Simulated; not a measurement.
## BN under a change: isotropic strain −1.50 %

The reference is BN in the zinc blende structure (space group F-43m, No. 216; a = 3.610 Å).

Perturbation: an isotropic linear strain of −1.50 %, atoms relaxed at fixed cell.

The values are results of r2SCAN (plane waves to 500 eV, PAW, no spin-orbit coupling), not measurements. Γ-centred 16×16×16 mesh, Fermi–Dirac width 0.05 eV.

The energy grows by 15 meV/atom and the pressure goes from zero to 19.30 GPa. The band gap goes up by 0.06 eV, from 5.00 eV to 5.06 eV and the gap character remains indirect, Γ → X. The mean gap deformation potential ΔEg/Δln V amounts to -1.3 eV and the width of the top valence band grows by 0.33 eV (6.70 eV → 7.03 eV). The electron mass changes from 0.87 mₑ along k, 0.29 mₑ across (at X) to 0.85 mₑ along k, 0.29 mₑ across (at X) and the hole mass (degenerate bands, along [100]) goes from 0.48, 0.51, 0.51 mₑ (at Γ) to 0.50 mₑ (at Γ).

Cost of the whole job for the changed cell (relaxation, final SCF and bands): around 9 core-seconds (rough).

Effective masses come from finite differences of ±0.01 Å⁻¹. Along k means along the line from Γ to the band edge. No phonon test of stability was made.

The program is a code for electronic structure.
